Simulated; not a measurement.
Consider a 16-atom cell of (Al,Ga)N started in the zinc blende structure, site fractions Al 0.375, Ga 0.625, short-range order -0.07 in the first shell of the mixed sites (0 is random, a negative value favours unlike neighbours), space group R3m at the end, an ordered arrangement that its symmetry holds. Its start:

```xyz
16
Lattice="0.0000 4.4918 4.4918 4.4916 0.0002 4.4916 4.4918 4.4918 0.0000" Properties=species:S:1:pos:R:3 pbc="T T T"
Ga     0.0069    -0.0069     0.0069
Al     2.2493     2.2425     0.0006
Ga     2.2387    -0.0013     2.2387
Ga     4.4931     2.2531     2.2387
Al     0.0006     2.2425     2.2493
Al     2.2493     4.4912     2.2493
Ga     2.2387     2.2531     4.4931
Ga     4.4877     4.4959     4.4877
N      1.1237     1.1741     1.1237
N      3.3177     3.3681     1.1237
N      3.3677     1.1241     3.3677
N      5.6410     3.3426     3.3939
N      1.1237     3.3681     3.3177
N      3.3442     5.6394     3.3442
N      3.3939     3.3426     5.6410
N      5.6410     5.5897     5.6410
```

The mixing enthalpy is taken against the end members in the zinc blende type (which need not be the stable form of AlN and GaN), relaxed in the same cell and mesh.

Computed with PBE (plane waves to 420 eV, PAW). Spin–orbit coupling is left out; PBE gaps are too small against experiment. Its k-point mesh 4×4×4, Fermi–Dirac width 0.01 eV.

```
end member  weight  volume per atom (Å³)  PBE gap (eV)
----------  ------  --------------------  ------------
AlN          0.375                 10.67          3.31
GaN          0.625                 11.77          1.54
```

Question: Predict the alloy's volume, bond lengths, mixing enthalpy and gap.

Answer: 
| Quantity | Value |
|---|---|
| volume per atom | 11.34 Å³ |
| Ga–N bonds | 1.964 Å on average, from 1.948 to 1.987 (20) |
| Al–N bonds | 1.917 Å on average, from 1.904 to 1.929 (12) |
| mixing enthalpy per site of the mixed sublattice | 10 meV |
| departure of the mean lattice parameter from Vegard's line | under 0.15 %, inside the noise of the relaxations |
| PBE gap over the mesh and listed points off it | 2.29 eV |
